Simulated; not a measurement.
Start of a relaxation of (CdSe)1/(CdTe)3 zinc blende (001) superlattice on CdSe (CdSe held in this type, which need not be the stable form):

```
CELL_PARAMETERS angstrom
      4.38166     0.00000     0.00000
      0.00000     4.38166     0.00000
      0.00000     0.00000    13.43257
ATOMIC_POSITIONS crystal
  Cd 0.00000 0.00000 0.00000
  Se 0.50000 0.00000 0.11529
  Cd 0.50000 0.50000 0.23059
  Te 0.00000 0.50000 0.35882
  Cd 0.00000 0.00000 0.48706
  Te 0.50000 0.00000 0.61529
  Cd 0.50000 0.50000 0.74353
  Te 0.00000 0.50000 0.87176
```

Method: PBE (plane waves to 420 eV, PAW). Spin–orbit coupling is left out. Its k-point mesh 6×6×2, Fermi–Dirac width 0.01 eV.

Held fixed: cell quantities a, b, angles; free forces relaxed under 0.02 eV/Å.

**Question.** What does it relax into, and how much energy is released?

**Answer.** The energy falls by 0.051 eV, and the end has space group P-4m2, which the start had and the run cannot lower.

```
CELL_PARAMETERS angstrom
      4.38166     0.00000     0.00000
      0.00000     4.38166     0.00000
      0.00000     0.00000    13.82062
ATOMIC_POSITIONS crystal
  Cd 0.00000 0.00000 0.00234
  Se 0.50000 0.00000 0.11529
  Cd 0.50000 0.50000 0.22825
  Te 0.00000 0.50000 0.35719
  Cd 0.00000 0.00000 0.48612
  Te 0.50000 0.00000 0.61529
  Cd 0.50000 0.50000 0.74447
  Te 0.00000 0.50000 0.87339
```
